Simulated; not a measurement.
Consider a 12-atom supercell of RuO₂ in the rutile structure (space group P4_2/mnm, No. 136; a = 4.523 Å, c = 3.119 Å) at its relaxed geometry.

Method: PBE (plane waves to 420 eV, PAW, no spin-orbit coupling).

Base values:

- Pressure = 0.0 GPa

It is then changed as follows: a neutral B on a Ru site, atoms relaxed at fixed cell, starting from a slightly rattled geometry.

Tabulated Pauling electronegativity and covalent radius: Ru 2.20, 1.46 Å; B 2.04, 0.84 Å.

### Question
What happens to the largest displacement of a host atom from its site in the perfect cell?

### Answer
The largest displacement of a host atom from its site in the perfect cell amounts to 0.37 Å.

### Question
How does this affect the pressure?

### Answer
The pressure goes from zero to -0.8 GPa.

### Question
What happens to the shift of the substituted atom off its lattice site?

### Answer
The shift of the substituted atom off its lattice site is 0.99 Å.

In so small a cell the defect repeats every few ångströms: this is an ordered compound, not a dilute defect. No Hubbard U is applied, and correlation can decide whether such a compound is a metal. The final runs are not spin-polarised. The defect cell is not spin-polarised.

The program is a first-principles code.
